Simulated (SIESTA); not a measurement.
Input and output of a self-consistent single point for Te2Ru (Pnnm, 6 atoms in the cell) (SIESTA).

Method: GGA PBEsol, numerical atomic orbitals DZP, PseudoDojo PBEsol standard norm-conserving potentials (rewritten from UPF to PSML) run with SIESTA 5.4.2.

The change in words: lattice scaled by 0.98. Reference geometry:
```xyz
6
Lattice="5.2760 0.0000 0.0000 0.0000 6.3712 0.0000 0.0000 0.0000 3.9997" Properties=species:S:1:pos:R:3 pbc="T T T"
Te     1.1597     2.3376     0.0000
Te     4.1163     4.0335     0.0000
Te     3.7977     0.8479     1.9999
Te     1.4783     5.5232     1.9999
Ru     0.0000     0.0000     0.0000
Ru     2.6380     3.1856     1.9999
```

Reference input (self-consistent single point, DFT, GGA PBEsol, numerical atomic orbitals DZP, PseudoDojo PBEsol standard norm-conserving potentials (rewritten from UPF to PSML)): XC.functional = GGA; XC.authors = PBEsol; potentials = PseudoDojo PBEsol standard; PAO.BasisSize = DZP; PAO.EnergyShift = 0.005 Ry; MeshCutoff = 400 Ry; kgrid.MonkhorstPack = 3 3 4; OccupationFunction = FD; ElectronicTemperature = 10 meV; MaxSCFIterations = 150; SCF.Mixer.Method = Pulay; SCF.Mixer.Weight = 0.1. This run's input differs from it in these lines:

```diff
@@ -12,5 +12,5 @@
 %block LatticeVectors
-     5.275972000    0.000000000    0.000000000
-     0.000000000    6.371174000    0.000000000
-     0.000000000    0.000000000    3.999734000
+     5.170453000    0.000000000    0.000000000
+     0.000000000    6.243751000    0.000000000
+     0.000000000    0.000000000    3.919739000
 %endblock LatticeVectors
@@ -18,8 +18,8 @@
 %block AtomicCoordinatesAndAtomicSpecies
-     1.159711405    2.337647452    0.000000000  1
-     4.116260595    4.033526548    0.000000000  1
-     3.797697405    0.847939548    1.999867000  1
-     1.478274595    5.523234452    1.999867000  1
+     1.136517274    2.290894679    0.000000000  1
+     4.033935726    3.952856321    0.000000000  1
+     3.721743774    0.830980821    1.959869500  1
+     1.448709226    5.412770179    1.959869500  1
      0.000000000    0.000000000    0.000000000  2
-     2.637986000    3.185587000    1.999867000  2
+     2.585226500    3.121875500    1.959869500  2
 %endblock AtomicCoordinatesAndAtomicSpecies
```

Output, abridged:

```
        iscf     Eharris(eV)        E_KS(eV)     FreeEng(eV)     dDmax    Ef(eV) dHmax(eV)
   scf:    1   -16839.615751   -16876.375797   -16876.375797  0.805567 -2.819434  9.387067
   scf:    2   -16882.665480   -16880.084989   -16880.084989  0.084030 -3.182785  4.668928
   scf:    3   -16881.489492   -16881.160573   -16881.160573  0.101309 -3.231845  1.650766
   scf:    4   -16881.535737   -16881.381535   -16881.381535  0.158262 -3.402523  0.135244
   scf:    5   -16881.374426   -16881.381294   -16881.381294  0.014630 -3.385832  0.177068
   [... 2 lines left out ...]
   scf:    8   -16881.385117   -16881.385247   -16881.385247  0.001570 -3.401003  0.018854
   scf:    9   -16881.385274   -16881.385271   -16881.385271  0.000317 -3.397961  0.000891
   scf:   10   -16881.385270   -16881.385270   -16881.385270  0.000089 -3.397379  0.002683
   scf:   11   -16881.385271   -16881.385271   -16881.385271  0.000043 -3.397712  0.000019
SCF Convergence by DM+H criterion
max |DM_out - DM_in|         :     0.0000430781
max |H_out - H_in|      (eV) :     0.0000186771
SCF cycle converged after 11 iterations

Using DM_out to compute the final energy and forces

siesta: E_KS(eV) =           -16881.3853

siesta: E_KS - E_eggbox =    -16881.3853

siesta: Atomic forces (eV/Ang):
     1    0.043991   -0.214067    0.000000
     2   -0.043991    0.214067    0.000000
     3    0.043991    0.214067    0.000000
     4   -0.043991   -0.214067    0.000000
     5    0.000000   -0.000000   -0.000000
     6    0.000000    0.000000   -0.000000
   Tot   -0.000000    0.000000   -0.000000
   Max    0.214067
   Res    0.103021    sqrt( Sum f_i^2 / 3N )
   Max    0.214067    constrained

   [... lines left out ...]
siesta: FreeEng =    -16881.385271
   [... lines left out ...]
siesta:    -0.093828    0.000000   -0.000000
siesta:     0.000000   -0.092839    0.000000
siesta:    -0.000000    0.000000   -0.083417

siesta: Cell volume =        126.541017 Ang**3

siesta: Pressure (static):
siesta:                Solid            Molecule  Units
siesta:           0.00098053          0.00099925  Ry/Bohr**3
siesta:           0.09002803          0.09174686  eV/Ang**3
siesta:         144.24080704        146.99467191  kBar
```

The run converged in 11 iterations. Against the reference run the free energy rises by 75.4 meV/atom, the pressure goes from 4.40 to 14.42 GPa, the largest force goes from 0.280 to 0.219 eV/Å and the gap on the mesh goes from 0.447 to 0.540 eV.

The starting cell comes from a database of computed structures (which also holds hypothetical and non-ambient phases and stackings), without a prior relaxation at this level. Its lattice was rescaled by a random factor within 2.5 % of one. For this run, on top of that: lattice scaled by 0.98. Spin-orbit coupling is off. Values carry the incompleteness of an atom-centred basis. With a pressure of about 14 GPa the cell is away from its equilibrium volume at this level.

Cost on one core of a shared machine: roughly 80 s.
